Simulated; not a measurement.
# A computed series for SrTe: response to strain

Base system: SrTe in the rock salt structure (space group Fm-3m, No. 225; a = 6.719 Å). Axes: x, y, z lie along the cube axes.

Strains are applied to the cell and any free atomic positions relax; under biaxial strain the out-of-plane vector relaxes too.

Computed with PBE, PAW, 420 eV (no spin-orbit coupling).

Candidates:
(a) biaxial strain −0.50 %, plane normal [001], relaxed out of plane
(b) biaxial strain +2.50 %, plane normal [001], relaxed out of plane
(c) biaxial strain +0.50 %, plane normal [001], relaxed out of plane
(d) biaxial strain −2.00 %, plane normal [001], relaxed out of plane
(e) biaxial strain −1.50 %, plane normal [001], relaxed out of plane

Order them by out-of-plane strain, highest first.

(d) biaxial strain −2.00 %, plane normal [001], relaxed out of plane (+0.59 %), (e) biaxial strain −1.50 %, plane normal [001], relaxed out of plane (+0.44 %), (a) biaxial strain −0.50 %, plane normal [001], relaxed out of plane (+0.14 %), (c) biaxial strain +0.50 %, plane normal [001], relaxed out of plane (-0.16 %), (b) biaxial strain +2.50 %, plane normal [001], relaxed out of plane (-0.74 %)

No phonon test of stability was made.
